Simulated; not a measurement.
Consider Mg₂Ge in the anti-fluorite structure (space group Fm-3m, No. 225; a = 6.367 Å).

All numbers come from r2SCAN (PAW; 500 eV plane waves; no SOC).

Base values:

Valley order: X along ⟨100⟩ 0.44 eV; L along ⟨111⟩ 1.56 eV; Γ 1.67 eV

The change: hole doping at 1.0×10^22 cm⁻³ (0.645 per cell), with a uniform compensating background at fixed cell and a 300 K Fermi–Dirac width.

Problem. What does the calculation give for the valley order and Fermi level from band edge after the change?

Solution. The valley order (the lowest conduction-band minima on the path, energy above the VBM, named in the base's zone) changes from X along ⟨100⟩ 0.44 eV; L along ⟨111⟩ 1.56 eV; Γ 1.67 eV to X along ⟨100⟩ 0.80 eV; L along ⟨111⟩ 1.76 eV; Γ 1.83 eV; the Fermi level relative to the doped band's edge (positive inside the band; to 0.05 eV) comes out as +0.80 eV.

Charged cell with a jellium background: band edges are those of the host's band count, energies are not comparable with the neutral cell, and many-body gap narrowing is missing. The levels and masses belong to the bands next to the band gap. No phonon test of stability was made.
